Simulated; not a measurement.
The reference is CoPdO₂ (space group R-3m, No. 166; a = 2.8623 Å, c = 17.8530 Å (hexagonal axes); not spin-polarised; relaxed with 0.1 eV smearing). Axes: x lies along a and z along c of the hexagonal cell.

All numbers come from an electronic-structure code, PBE, PAW, cutoff 420 eV, no SOC.

The change: uniaxial strain ε_yy = −5.82 %, all other strain components held at zero; the atoms relax in the strained cell.

Q: Predict the stress tensor and what it implies for the stiffness.

A: Stress of the strained cell less that of the base (GPa, compression positive):
```
    8.6     0.0     0.0
    0.0    20.4     0.4
    0.0     0.4     9.0
```

Then −Δσ_ii/ε with ε = -0.0582 gives secant stiffness values (nonlinear terms included at this strain): C22 ≈ 350 GPa, C12 ≈ 148 GPa and C23 ≈ 155 GPa.

As a check, the harmonic strain energy −½ V₀ Δσ:ε is 39 meV/atom; the computed energy rise is 37 meV/atom.

Whether these cells are dynamically stable was not tested. No Hubbard U is applied and the magnetic state is the run's own (CoPdO2 not spin-polarised); small cells can't hold the antiferromagnetic order that many such compounds have, so gaps and moments can be off. All final runs are without spin polarisation.
